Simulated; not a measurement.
The program is run on Te₃As₂ (P-3m1, 5 atoms in the cell), and the run fails. The aim is a self-consistent single point with DFT, PBE, plane waves, default PAW files.

Cell that was meant: a = 4.4066 Å, b = 4.4066 Å, c = 6.8661 Å, α = 90.00°, β = 90.00°, γ = 120.00°.

Part of the input:

Input:
```yaml
    - { symbol: Te, position: [0.000000, 0.000000, 0.000000] }
    - { symbol: Te, position: [0.333333, 0.666667, 0.647000] }
    - { symbol: Te, position: [0.666667, 0.333333, 0.353000] }
basis:
  ecutwfc: 50
kpoints:
  mp_grid: { grid: [6, 6, 4] }
hamiltonian:
```

Log, with long lists cut:

```
SCF iter   1: F=—  HF=-28588.659025 eV  |F-HF|=—  |Δ(HF+E_count)|=         —  Δρ=1.72e0  dr2=2.80e3  ethr=1.77e-3  ⟨swp⟩=1.0  Hψ=2244  notcnv=0
all-band conjugate gradients solve this SCF's bands
preconditioner: auto → LDOS
SCF iter   2: F=—  HF=-26264.360905 eV  |F-HF|=—  |Δ(HF+E_count)|=    2.32e3  S|Δr|=    0.00e0  Δρ=1.28e-1  dr2=2.53e1  ethr=1.77e-3  ⟨swp⟩=6.6  Hψ=6570  notcnv=0  defer=32
   [... lines left out ...]
SCF iter   9: F=—  HF=-26244.556684 eV  |F-HF|=—  |Δ(HF+E_count)|=   2.40e-6  S|Δr|=    0.00e0  Δρ=8.80e-5  dr2=2.84e-5  ethr=3.37e-8  ⟨swp⟩=1.0  Hψ=1099  notcnv=0  defer=30
SCF iter  10: F=—  HF=-26244.556680 eV  |F-HF|=—  |Δ(HF+E_count)|=   4.05e-6  S|Δr|=    0.00e0  Δρ=3.12e-5  dr2=3.66e-6  ethr=3.37e-8  ⟨swp⟩=1.0  Hψ=1097  notcnv=0  defer=30
SCF iter  11: F=-26244.556679 eV  HF=-26244.556679 eV  |F-HF|=1.47e-8  |Δ(HF+E_count)|=   6.01e-7  S|Δr|=    0.00e0  Δρ=2.64e-6  dr2=2.08e-8  ethr=1.28e-10  ⟨swp⟩=10.0  Hψ=4793  notcnv=0
Error: refused after 11 iterations: one_centre_occupation = 2.81e0 (threshold 2.00e0); read on the Te atom at site 4 (counted from 0), in its partial waves of l = 0. The loop had accepted its state. The figure is how many electrons the atom's PAW partial-wave expansion lays in one spin orbital inside its sphere. Of a state that the partial waves describe, at an atom whose sphere does not reach far into another's, it is at most what a level can hold: about one, and more with the corrected tetrahedra; the threshold leaves room over one. Most likely the run has filled a ghost state, a level that the dataset's projectors bind and the atom lacks (a dataset that is sound under one [...]
```

Problem. Diagnose the run.

Solution. The fault is this: a cutoff meant in Ry typed as a bare number, read as eV. A bare number is read in the key's own unit, and eV, Ry (13.6 eV) and Ha (27.2 eV) lie far apart, so the setting ends up far from the one that was meant. To fix it, convert the value to the unit that the key expects. The run ended without a result after 11 iterations.

An input that runs soundly differs in these lines (not the only fix; some lines may just follow from the change or write a value another way):
```diff
-basis:
-  ecutwfc: 50
```

With that input, the run converged in 7 iterations: free energy E − TS (on the zero of these files) -30648.6824 eV; Fermi level (on the code's own zero) 13.10 eV; pressure 20.48 GPa; largest force (vector length) 1.461 eV/Å (DFT, PBE, plane waves, default PAW files).

On the sound input: the starting cell was generated: these elements placed on a structure prototype, without a prior relaxation; it need not be a known phase or ordering of this composition. Spin-orbit coupling is off. With a pressure of about 20 GPa the cell is away from its equilibrium volume at this level. Forces in this geometry exceed 1 eV/Å. The program's pressure includes its estimate of the finite-basis (Pulay) stress. The run gives no clean gap (levels at the Fermi energy touch, overlap or are partly filled at this smearing), which alone does not show that the compound is a metal.
